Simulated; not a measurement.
The starting structures come from a database of crystals and need not be the phases stable at ambient conditions.

By PBEsol, the system below comes out a metal.

Number of open channels a spin (the run has no spin polarisation) at the Fermi level over the two-dimensional zone of CuPd (Pm-3m, CsCl type, 2 atoms a cell, 13.2 Å³ an atom, -3 GPa at this level), current along the normal of (110), in fractions of the in-plane reciprocal vectors; no spin-orbit coupling.

The numbers are results of PBEsol (plane waves, PAW), not measurements.

```
|95555522255000000000005522255555|
|55999222225500000000055222229995|
|00597722222255000005522222277950|
|00522222222225502055222222222250|
|05222222222222552552222222222225|
|22222222222222257522222222222222|
|22222222222222227222222222222222|
|22222222222222225222222222222222|
|22222222222222225222222222222222|
|22222222222222227222222222222222|
|22222222222222227222222222222222|
|22222222222222227222222222222222|
|22222222222222225222222222222222|
|22222222222222225222222222222222|
|22222222222222227222222222222222|
|22222222222222257522222222222222|
|05222222222222552552222222222225|
|00522222222225502055222222222250|
|00597722222255000005522222277950|
|55999222225500000000055222229995|
|95555522255000000000005522255555|
|99900009500000000000000059000099|
```
Scale: ten equal steps from 0 (start of '0') to 4 (end of '9'), in the order '0123456789'; x runs from -0.500 to 0.469, y from -0.500 (bottom) to 0.455 (top).

Question: The cell's area is 12.56 Å². Estimate the mean number of channels and the conductance per area of one spin.

Answer: Mean 1.14 channels, 13 % of the zone closed; G/A = 3.874 × 10⁻⁵ S × 1.14 / 12.56 Å² = 0.35 × 10¹⁵ S/m².
